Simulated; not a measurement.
Base system: MoS₂ (space group P6_3/mmc, No. 194; a = 3.109 Å, c = 11.709 Å; layered, stacked along the Cartesian z axis).

The change: cell and atoms relaxed at a pressure of 0.3 GPa.

Calculations: PBEsol-D3(BJ) (PAW, scalar-relativistic without spin-orbit coupling).

Base, band edges from the VBM (valence, conduction): K -0.75, 1.04; H -0.93, 1.05; M -1.52, 1.60; L -1.61, 1.63; A -0.26, 2.03; Γ 0.00, 2.03 eV.

**Question.** Give the band edges at the high-symmetry points of the new zone, measured from its valence-band maximum.

**Answer.** 
```json
[
 {"point": "Γ", "valence edge (eV)": "0.00", "conduction edge (eV)": "2.02"},
 {"point": "M", "valence edge (eV)": "-1.53", "conduction edge (eV)": "1.59"},
 {"point": "K", "valence edge (eV)": "-0.76", "conduction edge (eV)": "1.04"},
 {"point": "A", "valence edge (eV)": "-0.26", "conduction edge (eV)": "2.02"},
 {"point": "L", "valence edge (eV)": "-1.62", "conduction edge (eV)": "1.63"},
 {"point": "H", "valence edge (eV)": "-0.94", "conduction edge (eV)": "1.04"}
]
```

The gap is 0.50 eV, indirect, Γ → K–Γ (44 % along).

Load acts through the strain it causes; cell and atoms are relaxed under it. Whether these cells are dynamically stable was not tested.
